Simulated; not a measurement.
Start from SnO (space group Cmce, No. 64; a = 4.509 Å, b = 5.163 Å, c = 12.144 Å; a layered crystal, not the tetragonal litharge form).

Calculations: unnamed code, r2SCAN+rVV10, PAW, cutoff 500 eV, without spin-orbit coupling.

Free-standing slabs (4 atom(s) a layer) normal to the stacking axis with 15 Å of vacuum; in-plane cell relaxed.

One change was made to it. Results:

```tsv
quantity	base	after
shortest interatomic distance	4.036 bohr	4.031 bohr
gap character	–	indirect, Y₂–Γ (45 % along) → k = (0, 0.400, 0) in the run's primitive reciprocal basis
band gap	1.64 eV	2.01 eV
excess energy per area of both faces (slab less bulk energy over the cell's area: twice a surface energy)	–	0.41 J/m²
```

Question: Slabs of 1, 2 and 3 layers were run. The two not shown have band gaps of 2.21 eV and 2.51 eV. Name the change that was made.
(A) 3 layers
(B) 1 layer
(C) 2 layers

Answer: A, 3 layers. For comparison, the band gap in the other runs: 2 layers gives 2.21 eV; 1 layer gives 2.51 eV.

The excess energy carries the mismatch between the slab's and the bulk's meshes. No phonon test of stability was made. k-point labels follow each cell's own Brillouin zone.
